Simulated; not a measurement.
Start from MgO in the rock salt structure (space group Fm-3m, No. 225).

```
MgO
1.0
    0.00000     2.12687     2.12687
    2.12687     0.00000     2.12687
    2.12687     2.12687     0.00000
O Mg
1 1
Direct
  0.00000   0.00000   0.00000
  0.50000   0.50000   0.50000
```

Cartesian axes are those of the cell as printed.

Calculations: PBE (PAW, no spin-orbit coupling).

For the base:

The valence-band top at Γ is 0.00, 0.00, 0.00 eV. The shortest interatomic distance is 2.127 Å.

The change: a free-standing slab of 3 layers (6 atoms, 2 a layer) is cut normal to the z axis, with 15 Å of vacuum and the in-plane cell held at bulk.

### Question
What happens to the valence-band top at Γ, change of the spacing d12 from its bulk value of 2.127 Å and shortest interatomic distance?

### Answer
The valence-band top at Γ (three highest levels, from the VBM) becomes 0.00, 0.00, -0.30 eV (base: 0.00, 0.00, 0.00 eV); the change of the spacing d12 from its bulk value of 2.127 Å is 0.0 %; the shortest interatomic distance drops by 0.023 Å, from 2.127 Å to 2.104 Å.

The levels and masses belong to the bands next to the band gap. No phonon test of stability was made.
